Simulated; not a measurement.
```
CELL_PARAMETERS angstrom
     16.50000     0.00000     0.00000
      0.00000    18.50000     0.00000
      0.00000     0.00000     2.47716
ATOMIC_POSITIONS crystal
  Cu 0.35054 0.50000 0.00000
  Cu 0.42117 0.40085 0.50000
  Cu 0.42117 0.59915 0.50000
  Cu 0.50000 0.30866 0.00000
  Cu 0.50000 0.50000 0.00000
  Cu 0.50000 0.69134 0.00000
  Cu 0.57883 0.40085 0.50000
  Cu 0.57883 0.59915 0.50000
  Cu 0.64946 0.50000 0.00000
```

Level of theory: PBE (plane waves to 420 eV, PAW). Mesh 1×1×24. No spin polarisation. Periodic along z alone, with about 11 Å of vacuum beside it. A model structure. It keeps the symmetry and period of its start, so it need not be a minimum against all distortions. Buckling under compression is shut out by symmetry and the short period.

Q: Say what this body is, and give its properties.

A: Bare Cu wire along [110], 9 atoms a period. An idealised model, cut from the bulk lattice.
```
Item                                                                                                                Result
--------------------------------------------------------------------  ----------------------------------------------------
largest distance between nuclei across the axis                                                                     7.08 Å
energy over the bulk Cu                                                                                      +621 meV/atom
PBE gap                                                                                               none (under 0.01 eV)
crossings of the Fermi level between Γ and the zone edge (49 points)  7, each for both spins (ideal conductance 7 × 2e²/h)
axial stiffness dF/dε                                                                                               106 nN
```
